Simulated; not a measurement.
Start of a relaxation of SnSe2 on SnSe2 on SnSe2 on SnSe2 (SnSe2 octahedral (1T); facing atoms over hollows or bridges):

```
CELL_PARAMETERS angstrom
      3.82388     0.00000     0.00000
     -1.91194     3.31158     0.00000
      0.00000     0.00000    40.02000
ATOMIC_POSITIONS crystal
  Se 0.66667 0.33333 0.22489
  Sn 0.00000 0.00000 0.26462
  Se 0.33333 0.66667 0.30435
  Se 0.66667 0.33333 0.38181
  Sn 0.00000 0.00000 0.42154
  Se 0.33333 0.66667 0.46127
  Se 0.66667 0.33333 0.53873
  Sn 0.00000 0.00000 0.57846
  Se 0.33333 0.66667 0.61819
  Se 0.66667 0.33333 0.69565
  Sn 0.00000 0.00000 0.73538
  Se 0.33333 0.66667 0.77511
```

These are PBE+D3(BJ) (plane waves to 420 eV, PAW) values and carry that method's errors. Spin–orbit coupling is left out. Its k-point mesh 9×9×1, Fermi–Dirac width 0.01 eV. A dipole correction is on.

Held fixed: the whole cell; free forces relaxed under 0.012 eV/Å.

Q: What does it relax into, and how much energy is released?

A: The energy falls by 0.039 eV, and the end has space group P-3m1, which the start had and the run cannot lower; the largest move of an atom within the cell is 0.383 Å (Se3).

```
CELL_PARAMETERS angstrom
      3.82388     0.00000     0.00000
     -1.91194     3.31158     0.00000
      0.00000     0.00000    40.02000
ATOMIC_POSITIONS crystal
  Se 0.66667 0.33333 0.23396
  Sn 0.00000 0.00000 0.27393
  Se 0.33333 0.66667 0.31392
  Se 0.66667 0.33333 0.38461
  Sn 0.00000 0.00000 0.42457
  Se 0.33333 0.66667 0.46452
  Se 0.66667 0.33333 0.53548
  Sn 0.00000 0.00000 0.57543
  Se 0.33333 0.66667 0.61539
  Se 0.66667 0.33333 0.68608
  Sn 0.00000 0.00000 0.72607
  Se 0.33333 0.66667 0.76604
```
